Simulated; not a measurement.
Response to strain in ZrN

Take ZrN in the rock salt structure (space group Fm-3m, No. 225; a = 4.5951 Å; relaxed with 0.1 eV smearing) as the base. Axes: x, y, z lie along the cube axes.

Strains are applied to the cell and any free atomic positions relax; under biaxial strain the out-of-plane vector relaxes too; under stress the whole cell relaxes.

Levels (PAW): PBE (420 eV, no spin-orbit coupling); r2SCAN (500 eV, spin-orbit coupling left out).

The base cell above is that of PBE; each level relaxes its own structures.

Notes on the quantities. energy relative to the base: free energy F.

```json
[
 {"case": "biaxial strain −1.04 %, plane normal [001], relaxed out of plane", "energy relative to the base, PBE": "+5.1 meV/atom", "energy relative to the base, r2SCAN": "+5.3 meV/atom"},
 {"case": "biaxial strain +1.87 %, plane normal [001], relaxed out of plane", "energy relative to the base, PBE": "+15 meV/atom", "energy relative to the base, r2SCAN": "+15 meV/atom"},
 {"case": "biaxial strain +3.33 %, plane normal [001], relaxed out of plane", "energy relative to the base, PBE": "+44 meV/atom", "energy relative to the base, r2SCAN": "+45 meV/atom"},
 {"case": "isotropic strain −5.87 %", "energy relative to the base, PBE": "+0.357 eV/atom", "energy relative to the base, r2SCAN": "+0.372 eV/atom"},
 {"case": "isotropic strain +0.53 %", "energy relative to the base, PBE": "+2.3 meV/atom", "energy relative to the base, r2SCAN": "+2.5 meV/atom"},
 {"case": "uniaxial strain ε_yy = −0.88 %", "energy relative to the base, PBE": "+1.6 meV/atom", "energy relative to the base, r2SCAN": "+1.7 meV/atom"},
 {"case": "uniaxial strain ε_zz = −2.21 %", "energy relative to the base, PBE": "+11 meV/atom", "energy relative to the base, r2SCAN": "+11 meV/atom"},
 {"case": "uniaxial strain ε_zz = −0.78 %", "energy relative to the base, PBE": "+1.3 meV/atom", "energy relative to the base, r2SCAN": "+1.3 meV/atom"},
 {"case": "tensor shear ε_xy = −3.91 %", "energy relative to the base, PBE": "+28 meV/atom", "energy relative to the base, r2SCAN": "+30 meV/atom"},
 {"case": "tensor shear ε_yz = +1.47 %", "energy relative to the base, PBE": "+4.0 meV/atom", "energy relative to the base, r2SCAN": "+4.2 meV/atom"},
 {"case": "uniaxial stress, 8 GPa compression along x", "energy relative to the base, PBE": "+4.4 meV/atom", "energy relative to the base, r2SCAN": "+4.2 meV/atom"},
 {"case": "tensor shear ε_xz = −0.15 %", "energy relative to the base, PBE": "0.0 meV/atom", "energy relative to the base, r2SCAN": "0.0 meV/atom"}
]
```

The two levels differ by at most about 15 meV/atom. Near ties aside, they put the cases in the same order.

Beyond what the load breaks, stability against distortions was not tested. The final runs are not spin-polarised. An odd electron count without spin: ZrN.
